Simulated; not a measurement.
Step 2 of the relaxation of As on the In site (broken-bond start) in zinc-blende InAs, charge 0: positions (Å) and forces (eV/Å). All values below come from PBE, PAW (plane waves to 420 eV). 2×2×2 shifted k-points, no spin polarisation. The relaxation began from host sites, with small random moves. Other starts of this defect can end lower.

```
64
Lattice="12.3714 0.0000 0.0000 0.0000 0.0000 -12.3714 0.0000 12.3714 0.0000" Properties=species:S:1:pos:R:3:forces:R:3 pbc="T T T"
As    -0.6326     0.6505     0.6158   -0.3318    0.3111    0.3284
In     0.0394     3.1046    -3.1245    0.0273    0.0127   -0.0036
In     3.1044     3.0921    -0.0180    0.0971    0.0671   -0.1262
In     3.0640    -0.0439    -3.0601   -0.1051   -0.2288    0.1186
As     1.5442     4.6423    -1.5426    0.0345    0.0519   -0.0128
As     1.5667     1.5442    -4.6419    0.0096   -0.1147   -0.0165
As     4.6391     1.5440    -1.5576    0.0195   -0.0430   -0.0360
As     4.6412     4.6343    -4.6358    0.0022    0.0038   -0.0215
In    -0.0022     6.1969     0.0011   -0.0335    0.0125    0.0028
In     0.0638     9.3252    -3.0559    0.1513    0.0040    0.0693
In     3.0543     9.3256    -0.0583   -0.0293    0.0184   -0.1380
In     3.0966     6.1937    -3.0989    0.0196   -0.0169    0.0503
As     1.4521    10.9187    -1.4487   -0.1267    0.2773    0.1036
As     1.5464     7.7212    -4.6466   -0.0184    0.0921    0.0438
As     4.6474     7.7255    -1.5398   -0.0490    0.0478   -0.0102
As     4.6532    10.8297    -4.6465   -0.0842    0.0031    0.0405
In    -0.0009     0.0004    -6.1784   -0.0198    0.0489    0.0333
In    -0.0094     3.0963    -9.2709    0.0405   -0.0010   -0.0380
In     3.0908     3.0912    -6.1794    0.0592    0.0111   -0.0432
In     3.1238    -0.0398    -9.2659    0.0204   -0.0063   -0.0018
As     1.5608     4.6369    -7.7394   -0.0248   -0.0155    0.0288
As     1.5751     1.5310   -10.8371   -0.1133   -0.1282   -0.0061
As     4.6451     1.5510    -7.7362   -0.0276   -0.0012    0.0179
As     4.6356     4.6425   -10.8209    0.0028   -0.0066   -0.0204
In     0.0182     6.1836    -6.1854   -0.0252   -0.0111   -0.0562
In     0.0313     9.2628    -9.2742    0.0519   -0.0488    0.0150
In     3.0959     9.2774    -6.1771    0.0277   -0.0155    0.0343
In     3.0894     6.1956    -9.2771    0.0150    0.0440   -0.0418
As     1.5500    10.8263    -7.7219   -0.0257   -0.0113    0.0091
As     1.5561     7.7392   -10.8387    0.0975   -0.0236   -0.0188
As     4.6413     7.7376    -7.7308   -0.0028   -0.0297   -0.0138
As     4.6439    10.8112   -10.8275   -0.0032   -0.0783   -0.1021
In     6.1766    -0.0020    -0.0011   -0.0168    0.0622    0.0345
In     6.1889     3.0926    -3.0903   -0.0301    0.0093    0.0271
In     9.2782     3.0906     0.0086    0.0118   -0.0244   -0.0395
In     9.2666    -0.0406    -3.1345   -0.0320   -0.0274    0.0086
As     7.7447     4.6374    -1.5550   -0.0154   -0.0166    0.0013
As     7.7268     1.5516    -4.6442    0.0532   -0.0132    0.0116
As    10.8324     1.5311    -1.5957    0.0913   -0.0515    0.1022
As    10.8256     4.6446    -4.6403   -0.0197   -0.0435   -0.0006
In     6.1930     6.1855    -0.0129   -0.0029   -0.0233    0.0135
In     6.1790     9.2765    -3.0958    0.0064   -0.0369    0.0089
In     9.2813     9.2716    -0.0190   -0.0323   -0.0595   -0.1452
In     9.2834     6.1939    -3.0911    0.0210    0.0385    0.0073
As     7.7254    10.8302    -1.5476    0.0026   -0.0456   -0.0001
As     7.7322     7.7290    -4.6424   -0.0037    0.0041    0.0078
As    10.8367     7.7433    -1.5583    0.0350   -0.0161   -0.0675
As    10.8335    10.8065    -4.6409    0.0940   -0.0503   -0.0339
In     6.1904    -0.0158    -6.1874   -0.0020    0.0290   -0.0539
In     6.1872     3.0997    -9.2813    0.0053   -0.0100   -0.0037
In     9.2775     3.0937    -6.1863    0.0087    0.0294    0.0252
In     9.2723     0.0201    -9.2660    0.0493   -0.0779   -0.0740
As     7.7324     4.6414    -7.7292    0.0003    0.0118   -0.0244
As     7.7296     1.5444   -10.8232   -0.0191    0.0082   -0.0390
As    10.8237     1.5506    -7.7259    0.0453   -0.0244    0.0106
As    10.8278     4.6377   -10.8292    0.0125    0.0094    0.0067
In     6.1796     6.1834    -6.1851    0.0039    0.0158    0.0128
In     6.1843     9.2815    -9.2769    0.0195   -0.0414   -0.0255
In     9.2802     9.2791    -6.1795   -0.0039   -0.0386   -0.0248
In     9.2813     6.1841    -9.2822    0.0021   -0.0134    0.0075
As     7.7405    10.8169    -7.7385    0.0054   -0.0066    0.0263
As     7.7414     7.7350   -10.8256   -0.0198    0.0262    0.0294
As    10.8229     7.7302    -7.7338    0.0218    0.0352   -0.0161
As    10.8500    10.8180   -10.8487    0.0527    0.1163    0.0181
```

The cell's energy here lies 0.23 eV above the relaxed end, reached after 7 steps.
